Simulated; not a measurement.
## Mg: response to strain

The reference is Mg in the hcp (Mg type) structure (space group P6_3/mmc, No. 194; relaxed with 0.1 eV smearing).

```
CELL_PARAMETERS angstrom
      3.17512     0.00000     0.00000
     -1.58756     2.74974     0.00000
      0.00000     0.00000     5.16281
ATOMIC_POSITIONS crystal
  Mg 0.66667 0.33333 0.25000
  Mg 0.33333 0.66667 0.75000
```

Cartesian axes are those of the cell as printed.

Strains are applied to the cell and any free atomic positions relax.

The values are results of plane-wave PAW DFT at the PBEsol level (unnamed code 420 eV), no spin-orbit coupling, not measurements.

Candidates:
(a) uniaxial strain ε_xx = −1.00 %
(b) uniaxial strain ε_xx = −2.00 %
(c) uniaxial strain ε_xx = −1.50 %

Notes on the quantities. energy relative to the base: free energy F.

### Question
Order them by energy relative to the base, highest first.

### Answer
(b) uniaxial strain ε_xx = −2.00 % (+2.0 meV/atom), (c) uniaxial strain ε_xx = −1.50 % (+1.1 meV/atom), (a) uniaxial strain ε_xx = −1.00 % (+0.5 meV/atom)

Whether these cells are dynamically stable was not tested.
